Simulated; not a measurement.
**Ge (P6₃/mmc, No. 194, 8 atoms in the cell; start mp-1091415; another form than the element's usual one): cohesive energy by level of theory**

No measured value is used here.

```tsv
level (code)	value (eV/atom)	cell (Å³/atom)
LDA	4.58	22.17
PBE	3.72	23.86
PBEsol	4.15	22.81
PBE-D3(BJ)	4.01	23.11
r²SCAN	3.87	22.82
r²SCAN+rVV10	4.05	22.58
```

Free atoms are spin-polarised, in the lowest state found; at levels without +SOC their spin–orbit coupling is left out.  LDA, PBE, PBEsol, PBE-D3(BJ), r²SCAN, r²SCAN+rVV10: the relaxation could not lower the start's symmetry, so the cell can be a saddle point above a distorted one. Each level is taken at its own relaxed cell. Cutoffs differ between the levels. The program's density-functional and Hartree–Fock values are scalar-relativistic unless marked +SOC, with PAW data made under PBE.

A start named mp-… is a Materials Project structure, which need not be a measured phase.

The program is a quantum-chemistry and plane-wave code.
